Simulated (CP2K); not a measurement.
## Input and output of a self-consistent single point for SrCl2 (P1, 3 atoms in the cell) (CP2K)

Computed with PBE, GPW, DZVP-MOLOPT-SR-GTH basis, GTH-PBE potentials (GTH_POTENTIALS) run with CP2K 2026.2.

The input file:

```
&GLOBAL
  PROJECT calc
  RUN_TYPE ENERGY_FORCE
  PRINT_LEVEL MEDIUM
&END GLOBAL
&FORCE_EVAL
  METHOD Quickstep
  STRESS_TENSOR ANALYTICAL
  &DFT
    BASIS_SET_FILE_NAME BASIS_MOLOPT
    POTENTIAL_FILE_NAME GTH_POTENTIALS
    &QS
      METHOD GPW
      EPS_DEFAULT 1E-10
    &END QS
    &MGRID
      CUTOFF 500
      REL_CUTOFF 60
      NGRIDS 5
    &END MGRID
    &SCF
      SCF_GUESS ATOMIC
      EPS_SCF 1E-6
      MAX_SCF 100
      ADDED_MOS 5
      &DIAGONALIZATION
        ALGORITHM STANDARD
      &END DIAGONALIZATION
      &MIXING
        METHOD BROYDEN_MIXING
        ALPHA 0.3
        NBUFFER 8
        BETA 1.5
      &END MIXING
      &SMEAR ON
        METHOD FERMI_DIRAC
        ELECTRONIC_TEMPERATURE [K] 580.23
      &END SMEAR
    &END SCF
    &KPOINTS
      SCHEME MONKHORST-PACK 4 4 4
      GAMMA_CENTERED T
    &END KPOINTS
    &XC
      &XC_FUNCTIONAL PBE
      &END XC_FUNCTIONAL
    &END XC
    &PRINT
      &MO
        EIGENVALUES T
        OCCUPATION_NUMBERS T
        NDIGITS 8
        FILENAME mo
        &EACH
          QS_SCF 0
        &END EACH
        ADD_LAST NUMERIC
      &END MO
      &MULLIKEN ON
      &END MULLIKEN
    &END PRINT
  &END DFT
  &SUBSYS
    &CELL
      ABC 4.93560500 4.93560584 4.93560573
      ALPHA_BETA_GAMMA 59.99999469 59.99999821 59.99999896
      PERIODIC XYZ
    &END CELL
    &COORD
      SCALED
      Sr      -0.00270500    -0.00892100     0.00238400
      Cl       0.24108700     0.25738200     0.24814600
      Cl       0.76161800     0.75153900     0.74947000
    &END COORD
    &KIND Sr
      BASIS_SET DZVP-MOLOPT-SR-GTH
      POTENTIAL GTH-PBE-q10
    &END KIND
    &KIND Cl
      BASIS_SET DZVP-MOLOPT-SR-GTH
      POTENTIAL GTH-PBE-q7
    &END KIND
  &END SUBSYS
  &PRINT
    &FORCES ON
    &END FORCES
    &STRESS_TENSOR ON
    &END STRESS_TENSOR
  &END PRINT
&END FORCE_EVAL
```

Output (repeated stretches shortened):

```
 GLOBAL| Method name                                                        CP2K
 GLOBAL| Project name                                                       calc
 GLOBAL| Run type                                                   ENERGY_FORCE

 CELL| Volume [angstrom^3]:                                            85.017103
 CELL| Vector a [angstrom]:       4.936     0.000     0.000   |a| =     4.935605
 CELL| Vector b [angstrom]:       2.468     4.274     0.000   |b| =     4.935606
 CELL| Vector c [angstrom]:       2.468     1.425     4.030   |c| =     4.935606
 CELL| Angle (b,c), alpha [degree]:                                    59.999995
 CELL| Angle (a,c), beta  [degree]:                                    59.999998
 CELL| Angle (a,b), gamma [degree]:                                    59.999999
 CELL| Numerically orthorhombic:                                              NO
 CELL| Periodicity                                                           XYZ

 DFT| Spin restricted Kohn-Sham (RKS) calculation                            RKS
 DFT| Multiplicity                                                             1
 DFT| Number of spin states                                                    1
 DFT| Charge                                                                   0
 DFT| XC density smoothing                                                  NONE
 DFT| XC derivatives                                                          PW

 QS| Method:                                                                 GPW
 QS| Density plane wave grid type                        NON-SPHERICAL FULLSPACE
 QS| Number of grid levels:                                                    5
 QS| Density cutoff [a.u.]:                                                250.0
 QS| Multi grid cutoff [a.u.]: 1) grid level                               250.0
   [... lines left out ...]
 BRILLOUIN| Wavefunction type                                            COMPLEX
 BRILLOUIN| List of Kpoints [2 Pi/Bohr]                                       36
 BRILLOUIN| Number           Weight            X              Y              Z
 BRILLOUIN|     1           0.03125       -0.25000       -0.25000       -0.25000
 BRILLOUIN|     2           0.03125       -0.25000       -0.25000        0.00000
 BRILLOUIN|     3           0.03125       -0.25000       -0.25000        0.25000
   [... 33 lines left out ...]
 *******************************************************************************

 Extrapolation method: initial_guess

 Re-scaling the density matrix to get the right number of electrons
                  # Electrons              Trace(P)               Scaling factor
                           24                24.000                        1.000

 Number of electrons:                                                         24
 Number of occupied orbitals:                                                 12
 Number of molecular orbitals:                                                17

 Number of orbital functions:                                                 40
 Number of independent orbital functions:                                     40
 SCF WAVEFUNCTION OPTIMIZATION

  Step     Update method      Time    Convergence         Total energy    Change
     1 NoMix/Diag. 0.30E+00      -     1.89840528       -60.9447230631 -6.09E+01
     2 Broy./Diag. 0.30E+00      -     0.01692992       -60.0614871385  8.83E-01
     3 Broy./Diag. 0.30E+00      -     0.06512566       -60.5663142546 -5.05E-01
     4 Broy./Diag. 0.30E+00      -     0.00413539       -60.9710802894 -4.05E-01
     5 Broy./Diag. 0.30E+00      -     0.00430046       -60.9554265963  1.57E-02
     6 Broy./Diag. 0.30E+00      -     0.00201151       -60.9376017149  1.78E-02
     7 Broy./Diag. 0.30E+00      -     0.00044720       -60.9276262395  9.98E-03
   [... 4 lines left out ...]
    12 Broy./Diag. 0.30E+00      -     0.00003560       -60.9361753977 -2.72E-04
    13 Broy./Diag. 0.30E+00      -     0.00000621       -60.9363158647 -1.40E-04
    14 Broy./Diag. 0.30E+00      -     0.00000315       -60.9363640046 -4.81E-05
    15 Broy./Diag. 0.30E+00      -     0.00000112       -60.9363721462 -8.14E-06
    16 Broy./Diag. 0.30E+00      -     0.00000045       -60.9363719626  1.84E-07
  *** SCF run converged in    16 steps ***

  Electronic density on regular grids:        -23.9999999998        0.0000000002
  Core density on regular grids:               23.9999999979       -0.0000000021
  Total charge density on r-space grids:       -0.0000000019
  Total charge density g-space grids:          -0.0000000019

  Overlap energy of the core charge distribution:               0.00000000000000
  Self energy of the core charge distribution:               -126.19728388095646
  Core Hamiltonian energy:                                     28.53951967714351
  Hartree energy:                                              47.02899249626090
  Exchange-correlation energy:                                -10.30760025509045
  Electronic entropic energy:                                  -0.00000000000000
  Fermi energy:                                                 0.18283429212527

  Total energy:                                               -60.93637196264251
  Total energy (extrapolated to T->0):                        -60.93637196264251

                     Mulliken Population Analysis

 #  Atom  Element  Kind  Atomic population                           Net charge
       1     Sr       1          8.937317                              1.062683
       2     Cl       2          7.531526                             -0.531526
       3     Cl       2          7.531157                             -0.531157
 # Total charge                             24.000000                 -0.000000

 ENERGY| Total FORCE_EVAL ( QS ) energy [hartree]            -60.936368371642331

 FORCES| Atomic forces [hartree/bohr]
 FORCES|   Atom     x               y               z               |f|
 FORCES|      1  2.91134233E-03  3.59883359E-03 -6.62514798E-04   4.67615689E-03
 FORCES|      2  2.56899257E-03 -2.77169286E-03  8.05372924E-04   3.86401730E-03
 FORCES|      3 -5.48031972E-03 -8.36412045E-04 -1.49063809E-04   5.54578302E-03
 FORCES| Sum     1.51765806E-08 -9.27131652E-06 -6.20568395E-06
 FORCES| Total atomic force                                       1.11565252E-05

 STRESS| Analytical stress tensor [bar]
 STRESS|                        x                   y                   z
 STRESS|      x        1.41308228072E+04   4.02169700666E+03   3.20264295708E+03
 STRESS|      y        4.02169700666E+03   1.60922207287E+04  -9.27373047610E+02
 STRESS|      z        3.20264295708E+03  -9.27373047610E+02   1.40001669395E+04
 STRESS| 1/3 Trace                                             1.47410701585E+04
```

The run converged in 16 iterations.

The starting cell has typed, rounded lattice constants, without a prior relaxation at this level. Its atoms were displaced at random from the sites of space group no. 225. Values carry the incompleteness of an atom-centred basis.
